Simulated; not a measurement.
Diamond (C, lowered to R-3m by the stress), PBE, rigid bands: Condition of this run: uniaxial stress along [111] of -33 GPa (compression positive) (the target of the relaxation). band gap 4.04 eV, N_c = 6.24e19 cm⁻³ and N_v = 2.59e19 cm⁻³ at 300 K, direction-averaged conductivity masses of 0.414 mₑ (electrons) and 0.479 mₑ (holes). Take k_BT = 0.02585 eV.

**Question.** What thermal injection velocity √(2k_BT/πm) limits a ballistic channel?

**Answer.** 8.36e6 cm/s for electrons and 7.77e6 cm/s for holes, a ratio of √(m_h/m_e) = 1.08, for dilute carriers.

**Question.** Find the intrinsic carrier density and the intrinsic Fermi level.

**Answer.** n_i = √(N_c N_v) exp(−E_g/2k_BT) = 4.02e19 × exp(−78.14) = 4.7e-15 cm⁻³. The level lies (k_BT/2) ln(N_v/N_c) = -11 meV from mid-gap (positive towards the conduction band). Each 0.1 eV added to the gap lowers n_i by a factor of 6.9.

**Question.** A film of it is 5 nm thick. Estimate the confinement energies in an infinite well.

**Answer.** ħ²π²/(2m t²) = 0.376 eV·nm²/(m/mₑ × t²) gives 36.3 meV for electrons and 31.4 meV for holes, so the gap would widen to about 4.11 eV. Finite barriers and nonparabolic bands lower this, and with several valleys or bands the heaviest mass along the normal sets the lowest level, not this average.

Rigid, parabolic bands with the computed gap; masses take one relaxation time for all states. Spin-orbit coupling is left out. Geometry: cell and atoms relaxed with PBEsol.
